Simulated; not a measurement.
Junctions of GaN and ZnO (10-10), wurtzite type, 4/4 superlattices on the lattice of ZnO with an added in-plane strain; offsets are ZnO less GaN, HSE06 edges on the PBE line-up. Strains without a usable line-up are left out.

Methods: PBE (plane waves to 420 eV, PAW); HSE06 (plane waves to 420 eV, PAW). Geometries and values that name no level are of the first. Spin–orbit coupling is left out; PBE gaps are too small against experiment. HSE06 ran on meshes of its own (6×4×4); its edges and gaps are taken over the mesh and over extra points off it, mostly where PBE has its edges.

```json
[
 {"lattice": "ZnO", "added strain (%)": "-3", "conduction offset (eV)": "-1.51"},
 {"lattice": "ZnO", "added strain (%)": "-1", "conduction offset (eV)": "withheld"},
 {"lattice": "ZnO", "added strain (%)": "0", "conduction offset (eV)": "-1.18"},
 {"lattice": "ZnO", "added strain (%)": "1", "conduction offset (eV)": "-1.07"},
 {"lattice": "ZnO", "added strain (%)": "2", "conduction offset (eV)": "-0.98"}
]
```

Problem. Fit y = a + b x to the rows shown by least squares, with x the second column and y the third, and predict the withheld row.

Solution. The fit gives a = -1.185 and b = 0.107, with a root-mean-square miss of 0.007 on the rows shown. At x = -1 it predicts -1.29; the run gives -1.29, a miss of 0.00.
